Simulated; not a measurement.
**MoN, pressure series**

Base system: MoN in the rock salt structure (space group Fm-3m, No. 225; a = 4.3357 Å; a model cell, its experimental status unchecked).

Cell and atoms are relaxed at each pressure.

Computed with Kohn–Sham DFT with the PBE functional, run with PAW and 420 eV plane waves, without spin-orbit coupling.

Two rows of this table had their results exchanged by mistake.

```
pressure          volume per atom (Å³)  shortest distance (Å)  band gap
----------------  --------------------  ---------------------  --------
pressure −2 GPa                  10.25                  2.172      zero
pressure −1 GPa                  10.22                  2.170      zero
pressure 0.3 GPa                 10.18                  2.167      zero
pressure 0.7 GPa                  9.97                  2.152      zero
pressure 1.5 GPa                 10.14                  2.165      zero
pressure 3 GPa                   10.10                  2.161      zero
pressure 5 GPa                   10.04                  2.157      zero
pressure 7.5 GPa                 10.17                  2.166      zero
pressure 10 GPa                   9.90                  2.147      zero
```

Problem. Which two?

Solution. The rows for pressure 0.7 GPa and pressure 7.5 GPa: the volume has to fall steadily with pressure, so 10.17 Å³ belongs to pressure 0.7 GPa and 9.97 Å³ to pressure 7.5 GPa.

Load acts through the strain it causes; cell and atoms are relaxed under it. Stability against distortions was not tested. Competing high-pressure phases were not computed. The final runs are not spin-polarised. An odd electron count without spin: MoN.
